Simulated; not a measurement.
Consider Li in the bcc (W type) structure (space group Im-3m, No. 229; a = 3.4352 Å; relaxed with 0.1 eV smearing). Axes: x, y, z lie along the cube axes.

The values are results of PBE (PAW; 420 eV plane waves; no spin-orbit coupling), not measurements.

Strains are applied to the cell and any free atomic positions relax.

One change was made to it. Results:

```json
[
 {"quantity": "shortest interatomic distance", "base": "2.975 Å", "after": "2.967 Å"},
 {"quantity": "energy relative to the base (free energy F)", "base": "0 meV/atom", "after": "0.0 meV/atom"}
]
```

### Question
Name the change that was made.
(A) tensor shear ε_xy = +0.42 %
(B) isotropic strain −0.91 %
(C) uniaxial strain ε_xx = +1.25 %

### Answer
A, tensor shear ε_xy = +0.42 %. For comparison, the shortest interatomic distance in the other runs: uniaxial strain ε_xx = +1.25 % gives 2.987 Å; isotropic strain −0.91 % gives 2.948 Å.

Stability against distortions was not tested.
